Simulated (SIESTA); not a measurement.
**Relaxation of cell and atoms of LaMg14Sn (Amm2, 16 atoms in the cell) at several settings**

```
LaMg14Sn
1.0
   10.41230     0.00000     0.00000
    0.00000     3.25118     5.73332
    0.00000    -3.25118     5.73332
La Mg Sn
1 14 1
Direct
  0.50000   0.66799   0.66799
  0.00000   0.16820   0.16820
  0.00000   0.66743   0.66743
  0.50000   0.16229   0.67481
  0.50000   0.67481   0.16229
  0.00000   0.16781   0.66477
  0.00000   0.66477   0.16781
  0.23978   0.32703   0.83531
  0.76022   0.83531   0.32703
  0.76022   0.32703   0.83531
  0.23978   0.83531   0.32703
  0.25386   0.33361   0.33361
  0.74614   0.33361   0.33361
  0.23989   0.83638   0.83638
  0.76011   0.83638   0.83638
  0.50000   0.16204   0.16204
```

Base: SIESTA with GGA PBEsol, numerical atomic orbitals DZP, PseudoDojo PBEsol standard norm-conserving potentials (rewritten from UPF to PSML). Its settings: XC.functional = GGA; XC.authors = PBEsol; potentials = PseudoDojo PBEsol standard; PAO.BasisSize = DZP; PAO.EnergyShift = 0.01 Ry; MeshCutoff = 400 Ry; kgrid.MonkhorstPack = 3 5 5 shifted by 0.5 0.5 0.5; OccupationFunction = FD; ElectronicTemperature = 0.1 eV; MaxSCFIterations = 150; SCF.Mixer.Method = Broyden; SCF.Mixer.Weight = 0.25; SCF.Mixer.History = 6; SCF.DM.Tolerance = 1.0E-04. Starting volume 24.26 Å³ per atom.

Each line gives the change from the base single point and the result:

- MeshCutoff: 400 Ry → 560 Ry; MD.TypeOfRun: default → CG; MD.Steps: default → 40; MD.MaxForceTol: default → 0.02 eV/Ang; MD.VariableCell: default → true; MD.MaxStressTol: default → 0.05 GPa: pressure 0.02 GPa; largest force (vector length) 0.018 eV/Å; final cell a = 10.473 Å, b = c = 6.561 Å, α = 58.81°, β = γ = 90.00°; final volume per atom 24.11 Å³; relaxation steps 9; free energy against the base single point 1.4 meV/atom (this includes the shift from the finer mesh, so it is not the energy change on relaxing).
- MD.TypeOfRun: default → CG; MD.Steps: default → 40; MD.MaxForceTol: default → 0.02 eV/Ang; MD.VariableCell: default → true; MD.MaxStressTol: default → 0.05 GPa: pressure 0.03 GPa; largest force (vector length) 0.016 eV/Å; final cell a = 10.4756 Å, b = c = 6.5630 Å, α = 58.81°, β = γ = 90.00°; final volume per atom 24.12 Å³; relaxation steps 9; free energy against the base single point -2.4 meV/atom.

The starting cell comes from a database of computed structures (which also holds hypothetical and non-ambient phases and stackings), without a prior relaxation at this level. Values carry the incompleteness of an atom-centred basis.
